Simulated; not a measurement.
Surface: C(111) 1x1 surface, 12 top atoms, 3 bilayers, bottom bilayer H-capped and fixed, every top atom capped by H; cell 7.5 x 8.7 Å; about 5 Å thick over the host's atoms, 36 atoms held. Level of theory: PBE-D3(BJ) (plane waves to 420 eV, PAW). k mesh 2 x 1 x 1. The slab states were run without spin polarisation. Results hold for this slab, coverage and mesh. No zero-point or entropy terms are included. Each state was relaxed from one prepared geometry.

End state of this step: BF3 exchanges a ligand with a surface C-H group and HF forms. Atoms near the product:

| atom | x (Å) | y (Å) | z (Å) |
|---|---|---|---|
| H(30) | 7.477 | 4.358 | 7.801 |
| C(33) | 3.777 | 2.170 | 6.712 |
| H(47) | 3.798 | 2.151 | 7.822 |
| H(62) | 4.621 | 3.624 | 10.073 |
| C(65) | 6.287 | 2.173 | 6.709 |
| H(78) | 5.033 | -0.005 | 7.815 |
| H(79) | 6.285 | 2.176 | 7.815 |
| C(80) | 5.045 | 4.352 | 6.699 |
| H(94) | 5.101 | 4.345 | 7.796 |
| B(a0) | 2.507 | 4.343 | 8.386 |
| F(a1) | 5.172 | 2.877 | 10.219 |
| F(a2) | 1.527 | 3.841 | 9.139 |
| F(a3) | 3.503 | 4.827 | 9.175 |

Problem. What energy does it take to move HF into the gas, one a cell, with the surface relaxed behind it, and what are its closest contacts before it leaves?

Solution. 0.21 eV. Its closest contacts to the rest of the cell: H(62)...F(a3) 1.87 Å, H(62)...H(94) 2.44 Å, F(a1)...H(79) 2.74 Å.
